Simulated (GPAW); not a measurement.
# A short convergence ladder for NaYS2 (R-3m, 4 atoms in the cell)

```
CELL_PARAMETERS angstrom
      1.99770     1.15337     6.63386
     -1.99770     1.15337     6.63386
      0.00000    -2.30674     6.63386
ATOMIC_POSITIONS crystal
  Na 0.00000 0.00000 0.00000
  Y  0.50000 0.50000 0.50000
  S  0.24292 0.24292 0.24292
  S  0.75708 0.75708 0.75708
```

Base method: LDA (Perdew-Wang 92), GPAW PAW datasets LDA (gpaw-data 1.0.1) (plane waves; GPAW 25.7.0).

Base settings: mode = pw; ecut = 800 eV; xc = LDA; kpts = 3 3 3; mesh shift (steps) = 0 0 0; occupations.name = fixed-uniform; nbands = -6; convergence.forces = 0.001 eV/Å; convergence.bands = -4; symmetry.symmorphic = false.

**The force threshold of a relaxation**

On NaYS2 (R3m, 4 atoms in the cell): one atom moved by 0.15 angstrom.

In this ladder: occupations.name = fermi-dirac; occupations.width = 0 eV; convergence.density = 1e-05 e/electron; optimizer = BFGS.

The mesh stays at the base's, so the ladder's end is converged at best in this setting alone.

Only quantities that move along the ladder and can be compared are tabulated; the gap is left out on so coarse a mesh.

| fmax | free energy less the last step's (meV/atom) | largest force left (eV/Å) | relaxation steps |
|---|---|---|---|
| 0.2 eV/Å | 2.50 | 0.1662 | 2 |
| 0.1 eV/Å | 0.01 | 0.0227 | 6 |
| 0.05 eV/Å | 0.01 | 0.0227 | 6 |
| 0.02 eV/Å | 0.00 | 0.0057 | 7 |
| 0.005 eV/Å | 0.00 | 0.0001 | 8 |
| 0.001 eV/Å | 0.00 | 0.0001 | 8 |

Coarsest fmax that holds the largest force left within 0.02 eV/Å of the last step, with all finer ones: 0.02 eV/Å; the step before is off by 0.023 eV/Å.

Coarsest fmax that holds the free energy within 0.2 meV/atom of the last step, with all finer ones: 0.1 eV/Å; the step before is off by 2.5 meV/atom.

On the base run: the starting cell comes from a database of computed structures (which also holds hypothetical and non-ambient phases and stackings), without a prior relaxation at this level. Its lattice was rescaled by up to half a per cent. In the base run, with a pressure of about -4 GPa the cell is away from its equilibrium volume at this level.
